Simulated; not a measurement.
# Lattice constant a of diamond and zinc-blende semiconductors: r2SCAN against PBEsol

unnamed code (plane waves, PAW); cells keep the symmetry of their structure type. The program is a plane-wave DFT code; potentials: the later of its two PAW sets. Static lattice, each level relaxed to under 0.1 GPa.

Here x stands for PBEsol a and y for r2SCAN less PBEsol.

```
solid  PBEsol a (Å)  r2SCAN less PBEsol (Å)
-----  ------------  ----------------------
BN            3.606                   0.004
AlN           4.378                  -0.008
BAs           4.768                   0.016
ZnS           5.357                       ?
InP           5.878                   0.028
InAs          6.087                   0.021
```

Question: Fit y against x with a straight line, and predict the withheld value at x = 5.357.

Answer: With u = x - 4.9, the rows have u = -1.2940, -0.5220, -0.1320, 0.9780, 1.1870. Means: u 0.043400, y 0.0122. About the means, the sum of products is 0.046552 and the sum of squares of u is 4.3204; the slope is their ratio. Least squares gives y = 0.0117 + 0.01077·u. Residuals (row less fit): 0.0062, -0.0141, 0.0057, 0.0058, -0.0035; standard error 0.0103 (degrees of freedom: 3). The slope is 0.0108 with a standard error of 0.0049. At the withheld row, u = 0.4570, so y = 0.0117 + 0.01077 × 0.4570 = 0.0166 Å. The calculation gives 0.032 Å, 0.0154 Å above the prediction (38.5 % of the range of y, with the withheld value included). The row lies between fitted rows. From the scatter of the fitted rows alone, a prediction at this place has a standard error of 0.0114 Å, so the miss is 1.3 times that.

AlN is here a metastable form; wurtzite is the usual one. The rows are a random draw from the solids of this series computed here; series whose standard error about the line passes 12 to 30 % of the range of y, or with no trend, aren't shown in this form.
